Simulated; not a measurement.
AlAs under load (space group R3m), the program with PBE with spin-orbit coupling, rigid bands. Condition of this run: biaxial stress in (111) of 3.6 GPa (compression positive) (the target of the relaxation). Band gap 1.17 eV, N_c = 1.74e19 cm⁻³ and N_v = 8.89e18 cm⁻³ at 300 K, direction-averaged conductivity masses of 0.327 mₑ (electrons) and 0.440 mₑ (holes). Take k_BT = 0.02585 eV.

Q: What thermal injection velocity √(2k_BT/πm) do the direction-averaged masses give for a ballistic channel?

A: 9.41e6 cm/s for electrons and 8.11e6 cm/s for holes, a ratio of √(m_h/m_e) = 1.16, for dilute carriers. A real channel's values depend on its direction: under this stress the holes are much heavier along [111] than in the (111) plane.

Q: What built-in voltage has an abrupt junction with N_A = 1e16 and N_D = 1e18 cm⁻³, all dopants ionised?

A: V_bi = E_g/e − (k_BT/e) ln(N_c N_v/(N_A N_D)) = 1.17 − 0.02585 × 9.65 = 0.92 V, for the computed gap.

Q: Find the intrinsic carrier density and the intrinsic Fermi level.

A: n_i = √(N_c N_v) exp(−E_g/2k_BT) = 1.24e19 × exp(−22.63) = 1.8e9 cm⁻³. The level lies (k_BT/2) ln(N_v/N_c) = -9 meV from mid-gap (positive towards the conduction band). Each 0.1 eV added to the gap lowers n_i by a factor of 6.9.

Rigid bands with the computed gap; masses take one relaxation time for all states. Geometry: cell and atoms relaxed with PBEsol.
